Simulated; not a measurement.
## By hand: formation energy of the neutral V_O in BaSnO3 (cubic perovskite, Pm-3m)

We look at the formation energy of the neutral V_O in BaSnO3 (cubic perovskite, Pm-3m). Reaction: 8 BaSnO3 (cubic perovskite) → cell A + 1/2 O2 (gas).

A: a supercell of 40 sites of BaSnO3 (cubic perovskite, Pm-3m) with one empty O site amid 2 Sn; spin state with PBE: run without spin.

The program with PAW potentials; structures come from PBE relaxations, nuclei static, no net charge. The program runs with its default PAW set. Other levels take these structures. The lattices are those relaxed with PBE, so at other levels the solids can be strained, which adds to the spread. Larger cells are relaxed from a start prepared with the learned potential CHGNet, on a coarser mesh till forces fall under 0.03 eV/Å, which some starts already meet. A dispersion term (D3(BJ), or D4 for r2SCAN) was computed beside these levels and is taken off wherever the name lacks it. Spin-orbit coupling is left out. The vacancy is a shallow donor in BaSnO3, so its two electrons can spread into the steep conduction band. In so small a cell they fill it far up, which can raise the energy well above that of a lone vacancy: the values hold for this 40-site cell, not for the dilute limit. The value holds for the reservoirs listed; other chemical potentials shift it. Cell A has symmetry P4/mmm and got no random move, so less symmetric positions, which may lie lower, weren't tried.

Total energies of the cells in eV, at zero smearing width. They compare only within one column; the weights balance every element.

| cell | atoms | weight | PBE | RPBE |
|---|---|---|---|---|
| A: BaSnO3:V_O | 39 | +1 | -108867.33865 | -109051.15855 |
| BaSnO3 (cubic perovskite) | 40 | −1 | -109435.87540 | -109621.43054 |
| O2 (gas) | 2 | +1/2 | -1129.93688 | -1133.88935 |

PBE: (-108867.33865) − (-109435.87540) + 1/2 × (-1129.93688) = 3.568 eV.

RPBE: (-109051.15855) − (-109621.43054) + 1/2 × (-1133.88935) = 3.327 eV.
